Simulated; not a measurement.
AlSb (F-43m): ε∞ = 11.72, static ε₀ = 13.06, effective LO energy 41.3 meV, hole mass 0.393 mₑ (band masses from r2SCAN with spin-orbit coupling, rigid bands, cell and atoms relaxed with r2SCAN; dielectric constants and zone-centre modes from LDA on its own relaxed cell).

Task: Work out the Fröhlich coupling α = (1/ε∞ − 1/ε₀) √(m Ry/ħω_LO) and what it means for transport at 300 K.

Result: 1/ε∞ − 1/ε₀ = 0.00876 and √(m × 13.606 eV/ħω) = 11.4, so α = 0.0997; in weak coupling the polaron mass is about m(1 + α/6). By the iterated Boltzmann equation for weak coupling, the polar-phonon-limited mobility is 1320 cm²/(V·s) at 300 K (3500 at 200 K, 830 at 400 K).

Model: isotropic Fröhlich coupling of one parabolic band to one effective longitudinal optical (LO) phonon, from the dielectric constants and phonon modes at the zone centre, chosen so that α equals the sum over the polar modes. Acoustic, nonpolar, intervalley and impurity scattering are left out, and they lower the mobility further; with several valleys or bands the averaged mass is a rough stand-in. Semilocal functionals tend to overestimate ε∞, which makes α low and the mobility high.
